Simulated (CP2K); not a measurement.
**What each level gives and costs: Tl (P-1, 2 atoms in the cell)**

```yaml
crystal:
  lattice:
    - [3.49734, 0.00000, 0.00000]
    - [-1.74867, 3.02879, 0.00000]
    - [0.00000, 0.00000, 5.64656]
  atoms:
    - { symbol: Tl, position: [0.34247, 0.68094, 0.24786] }
    - { symbol: Tl, position: [0.65753, 0.31906, 0.75214] }
```

Program: CP2K, GTH-PADE potentials (GTH_POTENTIALS); each row names its functional.

Base settings: CUTOFF = 500 Ry; REL_CUTOFF = 50 Ry; SMEAR/METHOD = FERMI_DIRAC; ELECTRONIC_TEMPERATURE = 1160.45 K; KPOINTS/SCHEME = MONKHORST-PACK 7 7 3; XC_FUNCTIONAL = PADE; Tl/BASIS_SET = DZVP-MOLOPT-SR-GTH-q13; Tl/POTENTIAL = GTH-PADE-q13; METHOD = GPW; EPS_DEFAULT = 1e-11.

Differences are taken from SCAN, a reference of convenience: it is no measurement, and no ranking of the functionals follows.

Core times come from one kind of shared machine and are given to one figure; runs under 30 s give none.

The starting cell comes from a database of computed structures (which also holds hypothetical and non-ambient phases and stackings), without a prior relaxation at this level. Its atoms were displaced at random from the sites of space group no. 194. Values carry the incompleteness of an atom-centred basis. Without a gap this mesh is coarse (it stands for a supercell whose shortest vector is 17 Å).

```
level            pressure less reference (GPa)  core time / reference (rough)
---------------  -----------------------------  -----------------------------
LDA (Pade form)                          -2.00                              –
r2SCAN                                   -0.21                            0.9
SCAN                                      0.00                              1
```

LDA (Pade form) ran in under 30 s, against roughly 100 s for SCAN.
